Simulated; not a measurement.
A structure of InTe on CdI2 (CdI2 octahedral (1T); the planes next to the gap being I below and Te above; InTe a predicted or substrate-bound sheet, here free; layers strained to one cell) off equilibrium:

```xyz
7
Lattice="4.2465 0.0000 0.0000 -2.1232 3.6776 0.0000 0.0000 0.0000 30.1200" Properties=species:S:1:pos:R:3 pbc="T T T"
I      2.1232     1.2259     9.0000
Cd     0.0000     0.0000    10.7200
I      0.0000     2.4517    12.4400
Te     0.0000     0.0000    15.5400
In     0.0000     2.4517    16.9200
In     0.0000     2.4517    19.7400
Te     0.0000     0.0000    21.1200
```

These are PBE (plane waves to 420 eV, PAW) values and carry that method's errors. Spin–orbit coupling is left out. Its k-point mesh 9×9×1, Fermi–Dirac width 0.01 eV. A dipole correction is on.

Task: What forces act on the atoms (eV/Å, in the order given)?

Result: 
| atom | Fx | Fy | Fz |
|---|---|---|---|
| I1 | 0.000 | 0.000 | -0.170 |
| Cd2 | 0.000 | 0.000 | -0.048 |
| I3 | 0.000 | 0.000 | -0.073 |
| Te4 | 0.000 | 0.000 | -0.221 |
| In5 | 0.000 | 0.000 | 0.523 |
| In6 | 0.000 | 0.000 | -0.463 |
| Te7 | 0.000 | 0.000 | 0.451 |
